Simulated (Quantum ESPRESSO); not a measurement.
Worked example: self-consistent single point of Bi (P-1, 2 atoms in the cell) in Quantum ESPRESSO.

Method of the run: PBE-D3(BJ), SSSP 1.1.2 efficiency (PBE) pseudopotentials (plane waves; Quantum ESPRESSO).

```xyz
2
Lattice="4.1658 -2.2750 0.0000 4.1658 2.2750 0.0000 2.9234 0.0000 3.7394" Properties=species:S:1:pos:R:3 pbc="T T T"
Bi     2.6365    -0.0058     0.8614
Bi     8.6186     0.0058     2.8780
```

Reference input (self-consistent single point, DFT, PBE, plane waves, SSSP 1.1.2 efficiency (PBE) pseudopotentials): ecutwfc = 40 Ry; ecutrho = 320 Ry; occupations = smearing; smearing = gaussian; degauss = 0.019992 Ry; potentials = {Bi: Bi_pbe_v1.uspp.F.UPF}; K_POINTS = automatic 7 7 7 0 0 0; conv_thr = 1e-11 Ry. This run's input differs from it in these lines:

```diff
@@ -19,2 +19,5 @@
   degauss = 0.019992,
+  vdw_corr = 'grimme-d3',
+  dftd3_version = 4,
+  dftd3_threebody = .false.,
 /
```

Output (repeated stretches shortened):

```
     Self-consistent Calculation

     iteration #  1     ecut=    40.00 Ry     beta= 0.70

---- Real-time Memory Report at c_bands before calling an iterative solver
           200 MiB given to the printing process from OS
           139 MiB allocation reported by mallinfo(arena+hblkhd)
------------------

     negative rho (up, down):  8.070E-02 0.000E+00

     total energy              =    -370.22734132 Ry
     estimated scf accuracy    <       1.31668186 Ry

     iteration #  2     ecut=    40.00 Ry     beta= 0.70

---- Real-time Memory Report at c_bands before calling an iterative solver
   [... lines left out ...]
           313 MiB given to the printing process from OS
           157 MiB allocation reported by mallinfo(arena+hblkhd)
------------------

     negative rho (up, down):  8.616E-02 0.000E+00

     total energy              =    -370.61246272 Ry
     estimated scf accuracy    <          3.4E-11 Ry

     iteration # 11     ecut=    40.00 Ry     beta= 0.70

---- Real-time Memory Report at c_bands before calling an iterative solver
           313 MiB given to the printing process from OS
           157 MiB allocation reported by mallinfo(arena+hblkhd)
------------------

     negative rho (up, down):  8.615E-02 0.000E+00
     End of self-consistent calculation

     the Fermi energy is     9.6624 ev

!    total energy              =    -370.61246272 Ry
     estimated scf accuracy    <          3.1E-12 Ry
     smearing contrib. (-TS)   =      -0.00066108 Ry
     internal energy E=F+TS    =    -370.61180164 Ry

     DFT-D3 Dispersion         =      -0.06618938 Ry

     convergence has been achieved in  11 iterations

     negative rho (up, down):  8.615E-02 0.000E+00

     Forces acting on atoms (cartesian axes, Ry/au):

     atom    1 type  1   force =     0.00561253    0.00116708    0.00448852
     atom    2 type  1   force =    -0.00561253   -0.00116708   -0.00448852

     Total force =     0.010297     Total SCF correction =     0.000002

     DFT-D3 dispersion Force =     0.000102

     negative rho (up, down):  8.615E-02 0.000E+00
          total   stress  (Ry/bohr**3)                   (kbar)     P=      -11.53
  -0.00009686   0.00000849   0.00002210          -14.25        1.25        3.25
   0.00000849  -0.00006433   0.00000911            1.25       -9.46        1.34
   0.00002210   0.00000911  -0.00007401            3.25        1.34      -10.89

   JOB DONE.
```

The run converged in 11 iterations. Against the reference run the pressure goes from 0.95 to -1.15 GPa and the largest force moves little (0.189 to 0.187 eV/Å).

The starting cell has typed, rounded lattice constants, without a prior relaxation at this level. Its atoms were displaced at random from the sites of space group no. 166.

Cost on one core of a shared machine: roughly 3 min.
